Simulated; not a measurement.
```xyz
12
Lattice="3.1181 0.0000 0.0000 -1.5590 2.7003 0.0000 0.0000 0.0000 15.1994" Properties=species:S:1:pos:R:3 pbc="T T T"
Al     0.0000     0.0000     0.0022
N      0.0000     0.0000     1.9041
Al     0.0000     3.6005     2.5216
N      0.0000     3.6005     4.4345
Al     0.0000     1.8002     5.0622
N      0.0000     1.8002     6.9746
Al     0.0000     0.0000     7.6019
N      0.0000     0.0000     9.5038
Al     0.0000     1.8002    10.1213
N      0.0000     1.8002    12.0342
Al     0.0000     3.6005    12.6619
N      0.0000     3.6005    14.5742
```

The numbers are results of PBE (plane waves to 420 eV, PAW), not measurements. Spin–orbit coupling is left out; PBE gaps are too small against experiment. Its k-point mesh 9×9×2, Fermi–Dirac width 0.01 eV.

Which polytype is this, and how does it compare with the cubic form?

AlN 6H (hcchcc), stacking ACBABC, hexagonality 33 %, space group P6_3mc (a stacking that need not occur in nature); -6.7 meV/atom against 3C, layer spacing over a = 0.8124 (ideal 0.8165), PBE gap 3.80 eV.
